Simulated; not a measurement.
Generalised stacking-fault line: Os (hcp), prismatic {10-10} plane, cut in the gap of 1.59 Å, slip along 1/3<11-20>

The numbers are results of PBE (plane waves to 420 eV, PAW), not measurements.

One fault in a tilted periodic cell of 12 layers (14.312 Å high, held); atoms relax along the normal alone, which with the held height raises the peaks somewhat. Slip vector 2.754 Å long. k-points: Γ-centred 15×9×3 mesh; occupations: Fermi-Dirac, 0.10 eV; spin polarisation not allowed. No spin-orbit coupling.

```
fraction of slip | γ (mJ/m²)
    0.000 |  0
    0.083 | #### 222
    0.167 | ############## 732
    0.250 | ####################### 1226
    0.333 | ############################ 1529
    0.417 | ############################## 1614
    0.500 | ############################## 1607
    0.583 | ############################## 1616
    0.667 | ############################ 1530
    0.750 | ####################### 1225
    0.833 | ############## 730
    0.917 | #### 224
```

```json
{
  "highest_fault_energy_on_the_line": "1620 mJ/m² at 0.58 of the slip",
  "first maximum (unstable fault energy)": "1610 mJ/m² at 0.42",
  "inner minima (faults that can rest on this line)": "1610 mJ/m² at 0.50",
  "steepest rise (ideal shear stress of rigid slip, from neighbouring points)": "22 GPa",
  "pressure_of_the_held_cell_at_the_peak": "3.47 GPa"
}
```
